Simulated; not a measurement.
Consider a (001) superlattice of 5 double layers of ZnSe and 9 of HgS (both in the zinc blende type), in-plane lattice that of Ge; the cell holds Zn5Se5Hg9S9; its two interfaces are unlike, and offsets are their mean (HgS held in this type, which need not be the stable form). Offsets are the edge of HgS less that of ZnSe.

Methods: PBE (plane waves to 420 eV, PAW); HSE06 (plane waves to 420 eV, PAW); HSE06 with spin-orbit coupling (plane waves to 420 eV, PAW). Geometries and values that name no level are of the first. Values not marked SOC have no spin–orbit coupling. Its k-point mesh 8×8×1, Fermi–Dirac width 0.01 eV. HSE06 ran on meshes of its own (4×4×1, 5×5×4, 5×5×3); its edges and gaps are taken over the mesh and over extra points off it, mostly where PBE has its edges.

### Question
Predict its period, gap and band alignment.

### Answer
The period is 42.63 Å. The in-plane lattice vector comes out as 4.078 Å and the strain of bulk ZnSe held on this lattice, in plane and along the normal is +0.59 %, then -0.68 %. The strain of bulk HgS held on this lattice, in plane and along the normal comes out as -3.76 %, then +5.35 % and the PBE gap of the superlattice over the mesh and listed points off it comes out as under 0.05 eV, a closing that PBE's small gaps can cause. The HSE06 gap of the superlattice over the mesh and listed points off it comes out as 0.50 eV and the HSE06+SOC gap of the superlattice over the mesh and listed points off it is 0.49 eV. The valence offset with the HSE06 line-up is +0.24 eV and the conduction offset with the HSE06 line-up comes out as -1.72 eV.
